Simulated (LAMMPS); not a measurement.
LAMMPS 22 Jul 2025, classical MD, EAM (NiAlH_jea.eam.alloy): NiAl, 54000 atoms.

```text
units metal
atom_style atomic
read_data unit.data
replicate 30 30 30
pair_style eam/alloy
pair_coeff * * NiAlH_jea.eam.alloy Ni Al
velocity all create 1600 4928 dist gaussian loop geom
fix 1 all nve
fix 2 all langevin 800 800 0.08 9876 zero yes
timestep 0.002
thermo 100
run 300
reset_timestep 0
write_restart start.rst
```

```text
read_restart start.rst
pair_style eam/alloy
pair_coeff * * NiAlH_jea.eam.alloy Ni Al
neighbor 2.0 bin
neigh_modify every 1 delay 0 check yes
fix 1 all nve
timestep 0.002
thermo_style custom step temp pe etotal press
thermo_modify format float %.10g
thermo 100
group probe id 1:48
dump probe probe custom 1000000 forces.txt id fx fy fz
dump_modify probe sort id format float %.8g
run 800
```

box: 86.6 × 86.6 × 86.6 Å.

start: generated B2 lattice, warmed in an untimed run.

Compared values: energy and forces of the first step, drift over the run.

Machine: one whole node, Arm Neoverse V2, 96 cores on 1 socket, no SMT, 1 L3 cache group.

Each time is the median wall time of two to five repeats, run one at a time on the otherwise empty machine; start-up is included. Unless noted, each process is bound to its own block of adjacent cores. The build: PyPI wheel: MPICH, OPENMP and OPT packages; another build can shift the numbers. Scratch files lie in a memory file system. A preparatory run goes ahead and isn't timed.

Started as
```bash
# ahead of the timed run: OMP_NUM_THREADS=1 mpirun -np 48 lmp -in in.warm -log none -nocite
OMP_NUM_THREADS=1 mpirun -np 32 lmp -in in.lmp -log log.lammps -nocite
```
(32 ranks, suffix = none (plain styles) (default)) it takes 2.1 s and 12 neighbour list builds.

Task: How long does it take after this change: 44 ranks × 2 threads, suffix = omp?

Result: About 0.99 s (3 runs within 1 %): 2.1× as fast, on 88 cores in place of 32, so 1.3× the core-time. The largest move is in pair forces (Pair): 1.7 s to 0.64 s. What the program resolved moves too: grid of ranks from 2 by 4 by 4 to 2 by 2 by 11. Change in the result: energy equal as printed, forces on 48 atoms equal as printed, drift of the total energy equal as printed.
